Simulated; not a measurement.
A computed series for GaSb: response to strain

The parent structure is GaSb in the zinc blende structure (space group F-43m, No. 216; a = 6.111 Å). Axes: x, y, z lie along the cube axes.

Strains are applied to the cell and any free atomic positions relax; under biaxial strain the out-of-plane vector relaxes too.

Level of theory: PBEsol (plane waves to 420 eV, PAW, scalar-relativistic without spin-orbit coupling).

Candidates:
(a) biaxial strain −2.50 %, plane normal [001], relaxed out of plane
(b) biaxial strain −1.00 %, plane normal [001], relaxed out of plane
(c) biaxial strain −2.00 %, plane normal [001], relaxed out of plane
(d) biaxial strain −3.00 %, plane normal [001], relaxed out of plane
(e) biaxial strain −0.50 %, plane normal [001], relaxed out of plane

Notes on the quantities. energy relative to the base: free energy F.

Q: Order them by energy relative to the base, lowest first.

A: (e) biaxial strain −0.50 %, plane normal [001], relaxed out of plane (+0.4 meV/atom), (b) biaxial strain −1.00 %, plane normal [001], relaxed out of plane (+1.5 meV/atom), (c) biaxial strain −2.00 %, plane normal [001], relaxed out of plane (+6.3 meV/atom), (a) biaxial strain −2.50 %, plane normal [001], relaxed out of plane (+10 meV/atom), (d) biaxial strain −3.00 %, plane normal [001], relaxed out of plane (+15 meV/atom)

Whether these cells are dynamically stable was not tested. The final runs are not spin-polarised.

The program is a code for electronic structure.
